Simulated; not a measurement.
In a bare W wire along [110], 31 atoms a period, spin-degenerate bands cross the Fermi level 14 times between Γ and the zone edge.

These are PBE (plane waves to 420 eV, PAW) values and carry that method's errors. Mesh 1×1×14. No spin polarisation, so a magnetic state wasn't tested. It repeats along c; a and b span vacuum. An idealised model, cut from the bulk lattice. Symmetry and one short period hold its shape; lower forms weren't sought. Values not marked SOC lack spin–orbit coupling.

Task: What are the conductance and the two-terminal resistance of a perfect, endless piece?

Result: Each crossing on the half of the zone with k > 0 has a partner at −k, so it gives one mode in each direction. Counting spin there are 28 modes, each carrying e²/h = 38.74 μS. G = 28 × 38.74 = 1084.7 μS and R = 1/G = 0.92 kΩ, whatever the length. Scattering by phonons, roughness and contacts can only raise R.
